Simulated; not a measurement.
What Co interstitial (started 2.07 Å from the nearest host atom) does to CoSi2

Start from a 9-atom supercell of CoSi2 (space group Fm-3m, No. 225; a = 5.3603 Å; non-magnetic) at its relaxed geometry.

It is then changed as follows: a neutral Co interstitial (started 2.07 Å from the nearest host atom), off-centre start in the empty Si cube, atoms relaxed at fixed cell.

Method: PBE (PAW; 420 eV plane waves; spin-orbit coupling left out), earlier PAW set. k-mesh 11×11×11 (Γ-centred); smearing 0.05 eV (Fermi–Dirac).

```tsv
quantity	base	changed	shift
pressure	0.0 GPa	7.4 GPa	+7.4 GPa
largest displacement of a host atom from its site in the perfect cell	–	0.15 Å	–
final site of the added atom	–	8 Si at 2.37–2.43 Å and 6 Co at 2.66 Å	–
```

Final structure:

```xyz
10
Lattice="-2.6802 2.6802 0.0000 0.0000 -2.6802 2.6802 8.0405 5.3603 2.6802" Properties=species:S:1:pos:R:3 pbc="T T T"
Co     0.0005    -0.0219    -0.0442
Co     0.0223     2.6802     2.6579
Co     2.7243     5.3822     2.6796
Si     1.3680     1.3457     1.3234
Si     3.9809     1.2784     3.9362
Si     6.8080     4.1055     4.0831
Si     3.9574     3.9351     3.9127
Si    -1.2560     1.4018     1.3795
Si     1.3568     4.0147     1.3122
Co     5.3827     5.3603     2.6578
```

The magnetic state is the one reached from the starting moments; the real material's order can differ, and small cells can't hold many antiferromagnetic ones. In so small a cell the defect repeats every few ångströms: this is an ordered compound, not a dilute defect. The added atom started off the centre of the empty Si cube (space group C2) and relaxed to the centre, which raised the symmetry to P-3m1. The base was started with a moment on Co and lost it; the interstitial cell ends with a weak one. Spin-polarised in the final run: Co interstitial (started 2.07 Å from the nearest host atom); the other runs are not. An odd electron count without spin: CoSi2. The defect cell is spin-polarised and ends with 0.4 μB, a fractional moment that hangs on the mesh and smearing.
